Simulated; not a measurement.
The parent structure is Mg₂Sn (space group Fm-3m, No. 225; a = 6.664 Å; relaxed with 0.1 eV smearing). Axes: x, y, z lie along the cube axes.

Structures relaxed with plane-wave PAW DFT at the LDA level (unnamed code 420 eV), without spin-orbit coupling.

Base:

Simulated powder pattern, Mo Kα, λ = 0.71073 Å (kinematic, ideal powder, no thermal factors, no anomalous dispersion; the 8 strongest lines at most, above 2 %, up to 2θ = 40°):

| 2θ (°) | I/Imax (%) | hkl |
|---|---|---|
| 10.60 | 100 | (111) |
| 12.25 | 17 | (200) |
| 17.35 | 89 | (220) |
| 20.37 | 56 | (311) |
| 26.88 | 25 | (331) |
| 30.29 | 35 | (422) |
| 32.17 | 19 | (511) |
| 36.78 | 18 | (531) |

One thing is altered: biaxial strain −2.00 %, plane normal [001], relaxed out of plane (Cartesian); in-plane vectors clamped, the third vector and the atoms free.

After the change:

Simulated powder pattern, Mo Kα, λ = 0.71073 Å (kinematic, ideal powder, no thermal factors, no anomalous dispersion; the 8 strongest lines at most, above 2 %, up to 2θ = 40°):

```json
[
 {"2θ (°)": "10.69", "I/Imax (%)": "100", "hkl": "(111)"},
 {"2θ (°)": "17.40", "I/Imax (%)": "60", "hkl": "(202)"},
 {"2θ (°)": "17.71", "I/Imax (%)": "29", "hkl": "(220)"},
 {"2θ (°)": "20.21", "I/Imax (%)": "20", "hkl": "(113)"},
 {"2θ (°)": "20.73", "I/Imax (%)": "36", "hkl": "(311)"},
 {"2θ (°)": "26.99", "I/Imax (%)": "17", "hkl": "(313)"},
 {"2θ (°)": "30.20", "I/Imax (%)": "12", "hkl": "(224)"},
 {"2θ (°)": "30.74", "I/Imax (%)": "22", "hkl": "(422)"}
]
```

The indices refer to the base's conventional cell; one index is shown for lines that coincide. The space group is now I4/mmm (No. 139).

Whether these cells are dynamically stable was not tested.
